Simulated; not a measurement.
SnTe (R-3m): band-structure transport figures

```
CELL_PARAMETERS angstrom
     -0.15357     3.05302     3.05302
      3.05302    -0.15357     3.05302
      3.05302     3.05302    -0.15357
ATOMIC_POSITIONS crystal
  Sn 0.00000 0.00000 0.00000
  Te 0.50000 0.50000 0.50000
```

These are PBEsol with spin-orbit coupling, rigid bands (plane waves, PAW) values and carry that method's errors. Condition of this run: uniaxial stress along [111] of 2 GPa (compression positive) (the target of the relaxation). Cell: cell and atoms relaxed with PBEsol, then loaded as said.

The density of states at the Fermi level is 0.221 states/(eV·cell), both spins. The bare Sommerfeld coefficient is 0.26 mJ/(mol of atoms·K²) and the drude plasma energy is 1.74 eV. The root-mean-square Fermi velocity comes out as 5.7e5 m/s and the resistivity times τ is 161 ×10⁻²² Ω·m·s.

A metal at this level (the bands overlap on a 12×12×12 k-mesh); rigid bands, thermally averaged at 300 K, both spins. The Fermi pockets are small: every second point of that mesh alone would show a gap, so the figures are rough and may shift on a denser mesh. τ is one relaxation time for all states.
